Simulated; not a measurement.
Base system: BeTe in the zinc blende structure (space group F-43m, No. 216; a = 5.657 Å). Axes: x, y, z lie along the cube axes.

Structures relaxed with Kohn–Sham DFT with the r2SCAN functional, run with PAW and 500 eV plane waves, without spin-orbit coupling.

Base:

Simulated powder pattern, Cu Kα1, λ = 1.54056 Å (kinematic, ideal powder, no thermal factors, no anomalous dispersion; the 10 strongest lines at most, above 2 %, up to 2θ = 90°):

```json
[
 {"2θ (°)": "27.28", "I/Imax (%)": "100", "hkl": "(111)"},
 {"2θ (°)": "31.61", "I/Imax (%)": "46", "hkl": "(200)"},
 {"2θ (°)": "45.31", "I/Imax (%)": "41", "hkl": "(220)"},
 {"2θ (°)": "53.70", "I/Imax (%)": "45", "hkl": "(311)"},
 {"2θ (°)": "56.29", "I/Imax (%)": "12", "hkl": "(222)"},
 {"2θ (°)": "66.00", "I/Imax (%)": "6.5", "hkl": "(400)"},
 {"2θ (°)": "72.82", "I/Imax (%)": "18", "hkl": "(331)"},
 {"2θ (°)": "75.03", "I/Imax (%)": "15", "hkl": "(420)"},
 {"2θ (°)": "83.69", "I/Imax (%)": "14", "hkl": "(422)"}
]
```

Now apply this change: compressive biaxial strain of 2.00 % in the plane normal to [001], as in epitaxy on a mismatched substrate; the out-of-plane cell vector and the atoms relax.

**Question.** How do the reflections move or split?

**Answer.** 
Simulated powder pattern, Cu Kα1, λ = 1.54056 Å (kinematic, ideal powder, no thermal factors, no anomalous dispersion; the 10 strongest lines at most, above 2 %, up to 2θ = 90°):

| 2θ (°) | I/Imax (%) | hkl |
|---|---|---|
| 27.53 | 100 | (111) |
| 31.13 | 16 | (020) |
| 32.27 | 30 | (200) |
| 45.45 | 27 | (220) |
| 46.28 | 13 | (202) |
| 53.22 | 16 | (131) |
| 54.70 | 29 | (311) |
| 56.83 | 12 | (222) |
| 73.15 | 12 | (331) |
| 85.20 | 9.0 | (422) |

The indices refer to the base's conventional cell; one index is shown for lines that coincide. The space group is now I-4m2 (No. 119).

Whether these cells are dynamically stable was not tested.
